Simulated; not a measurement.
A working input for TiPO₄ (Cmcm, 12 atoms in the cell) (DFT, LDA (PW92), plane waves, default PAW files made with PBE):

Input:
```yaml
crystal:
  lattice:
    - [2.685810, -4.010086, 0.000000]
    - [2.685810, 4.010086, 0.000000]
    - [0.000000, 0.000000, 6.434893]
  atoms:
    - { symbol: O, position: [0.777800, 0.703800, 0.250000] }
    - { symbol: O, position: [0.222200, 0.296200, 0.750000] }
    - { symbol: O, position: [0.703800, 0.777800, 0.750000] }
    - { symbol: O, position: [0.296200, 0.222200, 0.250000] }
    - { symbol: P, position: [0.649900, 0.350100, 0.250000] }
    - { symbol: P, position: [0.350100, 0.649900, 0.750000] }
    - { symbol: Ti, position: [0.000000, 0.000000, 0.000000] }
    - { symbol: Ti, position: [0.000000, 0.000000, 0.500000] }
    - { symbol: O, position: [0.757000, 0.243000, 0.050900] }
    - { symbol: O, position: [0.243000, 0.757000, 0.550900] }
    - { symbol: O, position: [0.243000, 0.757000, 0.949100] }
    - { symbol: O, position: [0.757000, 0.243000, 0.449100] }
basis:
  ecutwfc: 30.9 Ry
kpoints:
  mp_grid:
    grid: [6, 6, 4]
    shift: [0.5, 0.5, 0.5]
hamiltonian:
  xc: lda
  pseudopotentials:
    kind: paw
scf:
  occupations:
    method: methfessel_paxton
    width: 0.01 Ry
output:
  forces: true
  eigenvalues: true
  stress: true
```

The run converged in 9 iterations: free energy E − TS (on the zero of these files) -10804.9564 eV; Fermi level (on the code's own zero) 8.74 eV; pressure -13.67 GPa; largest force (vector length) 0.666 eV/Å. Each of these slips is then made, one at a time:

(1)
```diff
+  convergence:
+    dr2_threshold: 1.0e-01 eV
```

(2)
```diff
-    method: methfessel_paxton
-    width: 0.01 Ry
+    method: fixed
```

### Question
Predict the outcome of each change.

### Answer

(1) A convergence threshold that is too loose. The run converged in 4 iterations, and against the sound input the free energy is nearly the same (within 1 meV/atom), the pressure moves little (-13.67 to -13.65 GPa) and the largest force hardly changes (0.666 to 0.667 eV/Å).

(2) Fixed (insulator-type) occupations in a cell that is metallic in this spin-unpolarised LDA run. The run converged in 10 iterations without an error; against the sound input the free energy goes up by 1.0 meV/atom, the pressure hardly changes (-13.67 to -13.69 GPa) and the largest force moves little (0.666 to 0.671 eV/Å). The full log also holds (shortened here): “WARN: iter 1: σ=0 fill of 41 bands saw a band overlap (occupied 8.8373 eV > unoccupied 8.8149 eV) — on an unconverged iterate often a transient of an (band_overlap_at_count)”. Here it is no transient: the bands still overlap by about 0.15 eV on the mesh at convergence.

The starting cell comes from a database of published, mostly measured structures (it also holds non-ambient and calculated ones), without a prior relaxation at this level. Its lattice was rescaled by a random factor within 2.5 % of one. Spin polarisation is off, so the local moments of Ti³⁺ (d¹) cannot form; real TiPO₄ is an insulator, and the metallic state here comes from this treatment. In the base run, with a pressure of about -14 GPa the cell is away from its equilibrium volume at this level. The program's pressure includes its estimate of the finite-basis (Pulay) stress.

Left out of this page: 1 run of the series stopped by limits of time or memory; 3 runs of the series outside the window shown, repeating another row's setting, or not comparable; 1 run of the series held back from this collection.
